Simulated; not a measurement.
Run on Mg₃Sc (Pm-3m, 4 atoms in the cell): zone-centre phonon calculation.

Method: LDA (PW92), PAW files made with PBE (plane waves).

```yaml
crystal:
  lattice:
    - [4.62552, 0.00000, 0.00000]
    - [0.00000, 4.62552, 0.00000]
    - [0.00000, 0.00000, 4.62552]
  atoms:
    - { symbol: Mg, position: [0.50000, 0.50000, 0.00000] }
    - { symbol: Mg, position: [0.00000, 0.50000, 0.50000] }
    - { symbol: Mg, position: [0.50000, 0.00000, 0.50000] }
    - { symbol: Sc, position: [0.00000, 0.00000, 0.00000] }
```

Reference input (self-consistent single point, DFT, PBEsol, plane waves, PAW files made with PBE): kpoints.mp_grid.grid = 10 10 10; hamiltonian.xc = pbesol; hamiltonian.pseudopotentials = {kind: paw} (the program's default PAW files); scf.occupations.method = fermi_dirac; scf.occupations.width = 0.05 eV. This run's input differs from it in these lines:

Input:
```diff
@@ -13,3 +13,3 @@
 hamiltonian:
-  xc: pbesol
+  xc: lda
   pseudopotentials: { paw: { folder: ./paw }, kind: paw }
@@ -17,6 +17,4 @@
   occupations: { method: fermi_dirac, width: 0.05 }
-output:
-  forces: true
-  eigenvalues: true
-  stress: true
+phonons:
+  method: dfpt
```

Log, with long lists cut:

```
SCF iter   1: F=—  HF=-7793.914495 eV  |F-HF|=—  |Δ(HF+E_count)|=         —  Δρ=1.47e-2  dr2=4.39e-1  ethr=3.10e-3  ⟨swp⟩=5.7  Hψ=22340  notcnv=0
all-band conjugate gradients solve this SCF's bands
preconditioner: auto → Kerker (q_TF=auto, 2.356 Å⁻¹)
SCF iter   2: F=—  HF=-7793.826179 eV  |F-HF|=—  |Δ(HF+E_count)|=   8.83e-2  Δρ=9.63e-3  dr2=2.13e-1  ethr=1.07e-3  ⟨swp⟩=2.0  Hψ=7873  notcnv=0
   [... lines left out ...]
SCF iter  10: F=—  HF=-7793.747370 eV  |F-HF|=—  |Δ(HF+E_count)|=  1.18e-10  Δρ=1.35e-7  dr2=2.60e-11  ethr=1.16e-12  ⟨swp⟩=2.0  Hψ=7185  notcnv=0
SCF iter  11: F=-7793.747370 eV  HF=-7793.747370 eV  |F-HF|=1.82e-12  |Δ(HF+E_count)|=  4.55e-12  Δρ=2.11e-8  dr2=4.92e-13  ethr=1.00e-12  ⟨swp⟩=5.0  Hψ=21491  notcnv=0
the search or the solves at the SCF's close seem to have found levels that the self-consistency loop had missed (the run counts 3) …
SCF 1 converged in 11 iterations: F = -7793.747370 eV  dr2 = 4.92e-13
DFPT response loops at Γ: preconditioner auto → Kerker (q_TF=auto, 2.356 Å⁻¹) (partly filled bands, converged f_vac=0.000) …
Free energy (F): -7793.747370 eV
Internal energy: -7793.713920 eV  (E = F + TS)
E sigma→0 (E₀):  -7793.730645 eV
Entropy (-TS):   -0.033450 eV (-8.362 meV/atom)
Fermi energy:    5.681912 eV
--- Phonons (Γ-DFPT): 3 representative perturbations + reference, on 216 of 1000 k-points (Σ response iterations 9) ---
  k mesh reduced under 8 symmetry operations, with k and −k counted as one. Each operation leaves every solved displacement unchanged or reverses it
  ASR residual: 4.496e-4 → 0.000e0 eV/Å²; symmetrization residual: 2.798e-6 eV/Å²
  ASR residual per site (eV/Å²): 9.10e-6 9.10e-6 9.10e-6 4.50e-4
  Γ frequencies (cm⁻¹): 0.00 0.00 0.00 170.01 170.01 170.01 170.27 170.27 170.27 202.26 202.26 202.26
  non-analytic LO–TO correction: not included (Born effective charges unavailable; polar crystals: no LO–TO splitting at Γ)
```

The run converged in 11 iterations. 

Summary of the result:
```
Property                                                                                                Result
--------------------------------------------------------  ----------------------------------------------------
Free energy E − TS (on the zero of these files)                                                  -7793.7474 eV
Fermi level (on the code's own zero)                                                                   5.68 eV
Zone-centre frequencies (cm⁻¹; negative means imaginary)  0, 0, 0, 170, 170, 170, 170, 170, 170, 202, 202, 202
```

The starting cell comes from a database of computed structures (which also holds hypothetical and non-ambient phases and stackings), without a prior relaxation at this level. Its lattice was rescaled by a random factor within 2.5 % of one.

Cost on one core of a shared machine: roughly 90 s.
